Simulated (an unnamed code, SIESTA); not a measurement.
An unnamed-code input for a self-consistent single point of BaN₂ (C2/c, 6 atoms in the cell) (DFT, PBEsol, plane waves, PAW files made with PBE):

Unnamed-code input:
```yaml
crystal:
  lattice:
    - [3.536363, -2.195266, 0.000000]
    - [3.536363, 2.195266, 0.000000]
    - [-1.879598, 0.000000, 6.961266]
  atoms:
    - { symbol: Ba, position: [0.204070, 0.795930, 0.750000] }
    - { symbol: Ba, position: [0.795930, 0.204070, 0.250000] }
    - { symbol: N, position: [0.443930, 0.150010, 0.545200] }
    - { symbol: N, position: [0.556070, 0.849990, 0.454800] }
    - { symbol: N, position: [0.849990, 0.556070, 0.954800] }
    - { symbol: N, position: [0.150010, 0.443930, 0.045200] }
basis:
  ecutwfc: 420.0
kpoints:
  mp_grid: { grid: [6, 6, 4] }
hamiltonian:
  xc: pbesol
  pseudopotentials: { paw: { folder: ./paw }, kind: paw }
scf:
  occupations: { method: fermi_dirac, width: 0.1 }
output:
  forces: true
  eigenvalues: true
  stress: true
```

Problem. Give the SIESTA input for the same structure, mesh, smearing and functional.

Solution. This is the input that was run; spellings and numerical settings could be chosen otherwise.

```
# files in the folder: Ba.psml N.psml (PseudoDojo PBEsol standard)
SystemName  BaN2
SystemLabel BaN2

NumberOfAtoms                6
NumberOfSpecies              2
%block ChemicalSpeciesLabel
  1 56 Ba
  2 7 N
%endblock ChemicalSpeciesLabel
LatticeConstant              1.0 Ang
%block LatticeVectors
     3.536363000   -2.195266000    0.000000000
     3.536363000    2.195266000    0.000000000
    -1.879598000    0.000000000    6.961266000
%endblock LatticeVectors
AtomicCoordinatesFormat      Fractional
%block AtomicCoordinatesAndAtomicSpecies
     0.204070000    0.795930000    0.750000000  1
     0.795930000    0.204070000    0.250000000  1
     0.443930000    0.150010000    0.545200000  2
     0.556070000    0.849990000    0.454800000  2
     0.849990000    0.556070000    0.954800000  2
     0.150010000    0.443930000    0.045200000  2
%endblock AtomicCoordinatesAndAtomicSpecies

XC.functional                GGA
XC.authors                   PBEsol
PAO.BasisSize                DZP
PAO.EnergyShift              0.005 Ry
MeshCutoff                   400 Ry
%block kgrid.MonkhorstPack
    6   0   0  0.0
    0   6   0  0.0
    0   0   4  0.0
%endblock kgrid.MonkhorstPack
OccupationFunction           FD
ElectronicTemperature        100.0 meV

MaxSCFIterations             150
SCF.Mixer.Method             Broyden
SCF.Mixer.Weight             0.25
SCF.Mixer.History            6
SCF.DM.Tolerance             1.0E-05
Diag.ParallelOverK           true
WriteForces                  true
Charge.Mulliken              end
```

Basis, cutoffs, solver keys and any potentials are the target program's own. This input uses DFT, GGA PBEsol, numerical atomic orbitals DZP, PseudoDojo PBEsol standard norm-conserving potentials (rewritten from UPF to PSML).

The starting cell comes from a database of computed structures (which also holds hypothetical and non-ambient phases and stackings), without a prior relaxation at this level. Its lattice was rescaled by a random factor within 2.5 % of one. For this run, on top of that: lattice scaled by 0.98.
